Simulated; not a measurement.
Start from AgI in the rock salt structure (space group Fm-3m, No. 225; a model cell, its experimental status unchecked).

```xyz
2
Lattice="0.0000 3.0791 3.0791 3.0791 0.0000 3.0791 3.0791 3.0791 0.0000" Properties=species:S:1:pos:R:3 pbc="T T T"
I      0.0000     0.0000     0.0000
Ag     3.0791     3.0791     3.0791
```

Computed with plane-wave PAW DFT at the PBE level (unnamed code 420 eV), spin-orbit coupling left out.

Before the change:

```
Property               Value
-------------------  -------
Band gap             0.72 eV
Smallest direct gap  2.28 eV
```

Modification: cell and atoms relaxed at a pressure of 9 GPa.

### Question
What happens to the band gap?

### Answer
The band gap decreases by 0.47 eV, from 0.72 eV to 0.25 eV.

### Question
How does this affect the smallest direct gap?

### Answer
The smallest direct gap goes up by 0.65 eV to 2.93 eV.

### Question
What happens to the hole mass?

### Answer
The hole mass (degenerate bands, along [100]) comes out as 0.17, 2.2 mₑ (at L).

With I present, leaving out spin-orbit coupling can change the band edges. Load acts through the strain it causes; cell and atoms are relaxed under it. Effective masses come from finite differences of ±0.01 Å⁻¹. Whether these cells are dynamically stable was not tested. Competing high-pressure phases were not computed. This is not the structure that AgI has at room temperature and ambient pressure. The zero or small gap of AgI under pressure 9 GPa can change with the level of theory.
